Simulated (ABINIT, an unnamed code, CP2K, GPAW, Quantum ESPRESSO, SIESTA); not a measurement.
Sn (I4_1/amd, 2 atoms in the cell) computed with different codes at matched settings

Self-consistent single point.

```xyz
2
Lattice="-2.9498 2.9498 1.6046 2.9498 -2.9498 1.6046 2.9498 2.9498 -1.6046" Properties=species:S:1:pos:R:3 pbc="T T T"
Sn     0.0000     2.9498     0.8023
Sn     0.0000     0.0000     0.0000
```

All programs got the same cell, k-point mesh and kind of occupations (in the unnamed code's words: kpoints.mp_grid.grid = 9 9 9; scf.occupations.method = fermi_dirac; scf.occupations.width = 0.136 eV); potentials, basis and cutoffs are each program's usual ones.

```csv
code,model,pressure (GPa),k-points,cutoff
Quantum ESPRESSO,"PBE, SSSP 1.1.2 efficiency (PBE) pseudopotentials",1.02,75,40 Ry
ABINIT,"PBE, PAW (JTH v2.0 PBE PAW)",0.79,75,20 Ha
CP2K,"PBE, GPW, DZVP-MOLOPT-SR-GTH basis, GTH-PBE potentials (GTH_POTENTIALS)",2.14,365,grid 400 Ry
unnamed code,"PBE, PAW files",0.95,75,default
GPAW,"PBE, GPAW PAW datasets PBE (gpaw-data 1.0.1)",0.69,75,600 eV
SIESTA,"GGA PBE, numerical atomic orbitals DZP, PseudoDojo PBE standard norm-conserving potentials (rewritten from UPF to PSML)",1.48,365,grid 400 Ry
```

The spread over the programs that give each value: pressure within 1.45 GPa.

The starting cell comes from a database of computed structures (which also holds hypothetical and non-ambient phases and stackings), without a prior relaxation at this level. Its lattice was rescaled by a random factor within 2.5 % of one.

Q: Why do the programs differ, and what cannot be compared?

A: Differences of this kind can come from the potentials, where these differ, and from what each basis and cutoff leave unconverged. The valence holds different numbers of electrons (Quantum ESPRESSO 28, ABINIT 28, CP2K 8, the unnamed code 28, GPAW 28, SIESTA 28). The zero of total energies and Fermi levels follows the potentials and each program's conventions, so they are not compared here. CP2K and SIESTA use small atom-centred bases, whose incompleteness enters pressures, forces and empty levels differently from a plane-wave cutoff. The unnamed code's pressure is given at a fixed set of plane waves, as the other plane-wave codes print theirs. The programs reduce the same mesh by symmetry to different extents, which changes the work and not the result. In the pressure, CP2K (by 1.27) lies more than 1 GPa from the median of the plane-wave programs.

Left out of this page: Elk and FLEUR (not drawn, or without a comparable value).

Keys are those of the unnamed code.
